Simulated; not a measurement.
Model: alpha-Al2O3(0001), fully hydroxylated, (sqrt3 x sqrt3)R30 cell, 3 oxygen layers, lowest OH layer fixed; cell 8.3 x 8.3 Å at 120°; about 4 Å thick over the host's atoms, 18 atoms held. Calculation: PBE-D3(BJ) (plane waves to 420 eV, PAW). Sampling: 1x1x1 k points. The slab states were run without spin polarisation. Slab thickness, cell and mesh are as stated and are not converged limits. No zero-point or entropy terms are included. Each state was relaxed from one prepared geometry.

One H2O a cell is brought to the surface left by an earlier step (the surface fragment of BH3 exchanges a second ligand with a neighbouring O-H group), after H2 has left. Relaxed result near the molecule:

```
atom     x (Å)  y (Å)  z (Å)
------  ------  -----  -----
O(1)    -2.009  2.867  6.355
O(3)    -3.891  4.180  6.261
O(4)     0.862  4.167  6.188
O(6)    -1.617  5.435  6.109
O(7)    -4.057  1.263  6.185
O(8)     0.658  6.958  6.212
Al(9)   -2.420  1.397  5.312
Al(10)  -4.759  5.506  5.335
Al(11)  -0.004  5.530  5.301
Al(13)  -2.378  4.168  4.895
O(16)   -3.146  2.661  4.030
H(52)    0.437  3.288  6.207
H(54)   -1.500  5.193  7.055
H(55)   -4.062  0.753  7.010
H(56)   -5.543  2.762  6.276
B(a0)   -3.166  3.304  7.002
H(a3)   -3.417  3.035  8.151
O(c0)   -0.543  4.744  8.594
H(c1)   -0.876  3.881  8.886
H(c2)    0.178  4.522  7.959
```

Q: What is the adsorption energy against the free H2O and the slab before, and how much of it is dispersion?

A: -0.51 eV (negative: bound); the D3 term gives -0.16 eV of it. Its closest contacts to the rest of the cell: O(c0)...H(54) 1.87 Å, H(c2)...O(4) 1.93 Å, H(c2)...H(54) 2.02 Å.

Here BH3 is the monomer.
